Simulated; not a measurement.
Reference: AlAs (F-43m), r2SCAN with spin-orbit coupling, rigid bands (plane waves, PAW); axes and stresses refer to this cell.

```yaml
crystal:
  lattice:
    - [0.00000, 2.83821, 2.83821]
    - [2.83821, 0.00000, 2.83821]
    - [2.83821, 2.83821, 0.00000]
  atoms:
    - { symbol: Al, position: [0.00000, 0.00000, 0.00000] }
    - { symbol: As, position: [0.75000, 0.75000, 0.75000] }
```

The Seebeck coefficient, n-type 1e19 cm⁻³ is -264 μV/K and the hole conductivity mass comes out as 0.59 mₑ. The electron conductivity mass comes out as 0.33 mₑ.

| Change | Seebeck coefficient, n-type 1e19 cm⁻³ | hole conductivity mass | electron conductivity mass |
|---|---|---|---|
| hydrostatic pressure 10 GPa | -254 μV/K | ? | 0.31 mₑ |
| hydrostatic pressure 2 GPa | -261 μV/K | 0.59 mₑ | 0.33 mₑ |
| hydrostatic pressure 5 GPa | ? | 0.58 mₑ | 0.32 mₑ |
| uniaxial stress along [111] of -1 GPa (compression positive) | ? | ? | 0.33 mₑ |

Fill in the missing entries.


- hydrostatic pressure 10 GPa, hole conductivity mass: 0.57 mₑ
- hydrostatic pressure 5 GPa, Seebeck coefficient, n-type 1e19 cm⁻³: -258 μV/K
- uniaxial stress along [111] of -1 GPa (compression positive), Seebeck coefficient, n-type 1e19 cm⁻³: -264 μV/K
- uniaxial stress along [111] of -1 GPa (compression positive), hole conductivity mass: 0.57 mₑ

Masses are for dilute carriers at 300 K, harmonic means over directions unless an axis is named. Seebeck coefficients are for the stated density at 300 K, with one relaxation time for all states and whether or not that doping can be reached. Stresses and pressures are the targets of the relaxation.  The structure type is held under load, also where the real crystal would transform.
